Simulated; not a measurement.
Start of a relaxation of (Hf,Sn)O2 alloy cell HfSn3O8 (polar orthorhombic (Pca2_1) start), prepared with a machine-learned potential:

```
CELL_PARAMETERS angstrom
      5.80415     0.00000    -0.03693
      0.00000     9.70789     0.00000
     -0.03065     0.00000     5.29053
ATOMIC_POSITIONS crystal
  Sn 0.58325 0.37411 0.28980
  Hf 0.57582 0.87382 0.29718
  Sn 0.91471 0.37447 0.79392
  Sn 0.91685 0.87700 0.79687
  Sn 0.41471 0.12553 0.79392
  Sn 0.41685 0.62300 0.79687
  Sn 0.08325 0.12589 0.28980
  Hf 0.07581 0.62618 0.29718
  O  0.85895 0.48760 0.12400
  O  0.85629 0.98875 0.12515
  O  0.64368 0.48843 0.62244
  O  0.64096 0.98919 0.62293
  O  0.14368 0.01157 0.62244
  O  0.14096 0.51081 0.62292
  O  0.35895 0.01240 0.12400
  O  0.35629 0.51125 0.12515
  O  0.35504 0.24015 0.46439
  O  0.36312 0.73534 0.46531
  O  0.14538 0.24119 0.96436
  O  0.14595 0.74010 0.96966
  O  0.64538 0.25881 0.96436
  O  0.64595 0.75990 0.96966
  O  0.85504 0.25985 0.46439
  O  0.86312 0.76466 0.46530
```

Method: PBE (plane waves to 420 eV, PAW). Scalar-relativistic, without spin–orbit coupling. Its k-point mesh 4×2×4, Fermi–Dirac width 0.01 eV.

Held fixed: nothing of the cell; free forces relaxed under 0.03 eV/Å.

Task: What does it relax into, and how much energy is released?

Result: The energy falls by 0.034 eV, and the end has space group Pc, which the start had and the run cannot lower.

```
CELL_PARAMETERS angstrom
      5.80285     0.00000    -0.00657
      0.00000     9.69591     0.00000
     -0.00297     0.00000     5.28941
ATOMIC_POSITIONS crystal
  Sn 0.58085 0.37409 0.29051
  Hf 0.57134 0.87492 0.29824
  Sn 0.91625 0.37371 0.79150
  Sn 0.91921 0.87701 0.79790
  Sn 0.41625 0.12629 0.79150
  Sn 0.41921 0.62299 0.79790
  Sn 0.08085 0.12591 0.29051
  Hf 0.07134 0.62508 0.29824
  O  0.85952 0.48580 0.12267
  O  0.85784 0.98842 0.12565
  O  0.64745 0.49087 0.61759
  O  0.64213 0.98969 0.62447
  O  0.14745 0.00913 0.61759
  O  0.14213 0.51031 0.62447
  O  0.35952 0.01420 0.12267
  O  0.35784 0.51158 0.12565
  O  0.35272 0.24134 0.46453
  O  0.36311 0.73408 0.46805
  O  0.14219 0.24008 0.96306
  O  0.14738 0.74051 0.97183
  O  0.64219 0.25992 0.96306
  O  0.64738 0.75949 0.97183
  O  0.85272 0.25866 0.46453
  O  0.86311 0.76592 0.46805
```
